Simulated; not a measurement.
Input:

```xyz
5
Lattice="3.9949 0.0000 0.0000 0.0000 5.6496 0.0000 0.0000 2.8248 2.8248" Properties=species:S:1:pos:R:3 pbc="T T T"
K      1.9974     2.8248     0.0000
Ta     0.0000     0.0000     0.0000
O      0.0000     1.4124     1.4124
O      0.0000     4.2372     1.4124
O      1.9974     0.0000     0.0000
```

Space group of this cell: Pm-3m, cubic perovskite. The cell is taken as given; by r2SCAN its mean pressure is -0.7 GPa.

Calculation: r2SCAN (plane waves, PAW).

The current runs along the normal of the first two printed vectors; no spin-orbit coupling. Scaled by the factor s: all lengths (ions clamped). The meshes follow the cell: 12×12×12 and 8×6 across at s = 0.98, 10×10×10 and 8×6 across at s = 1.00, 10×10×10 and 8×6 across at s = 1.02.

| s | mean pressure (GPa) | band gap (eV) |
|---|---|---|
| 0.98 | 13.5 | 2.77 |
| 1.00 | -0.7 | 2.62 |
| 1.02 | -11.4 | ? |

**Question.** Take the slope of the band gap against ln s from the two given rows, extrapolate to s = 1.02, and say what the run there gives.

**Answer.** Slope = (2.77 − 2.62) / ln 0.98 = -7.42 eV. The line gives 2.62 + (-7.42) × ln 1.02 = 2.47 eV. The run gives 2.46 eV, about 0.01 eV under the line, so the gap is close to linear in ln s over this range.
